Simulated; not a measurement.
Here is the system:

```xyz
6
Lattice="3.2790 0.0000 0.0108 -1.6395 2.8397 -0.0054 0.0422 0.0000 12.7862" Properties=species:S:1:pos:R:3 pbc="T T T"
W      1.6712     0.9478     9.5951
W      0.0105     1.8919     3.1966
Se     1.6453     0.9454     4.8862
Se     0.0268     1.8943    11.2739
Se     0.0365     1.8943     7.9055
Se     1.6549     0.9454     1.5177
```

No spin polarisation.

Level of theory: PBE-D3(BJ), without spin-orbit coupling. k-mesh 12×12×3 (Γ-centred); smearing 0.05 eV (Fermi–Dirac).

Q: Predict the space group.

A: C2/c (No. 15).

Q: What band gap does the calculation give?

A: 0.89 eV.

Spin-orbit coupling, missing from the scalar runs, can matter with W. The cells carry an imposed strain or load. Whether these cells are dynamically stable was not tested. The cell was made from WSe2 (space group P6_3/mmc, No. 194; layered, stacked along the Cartesian z axis) by this change: tensor shear ε_xz = +0.33 %.
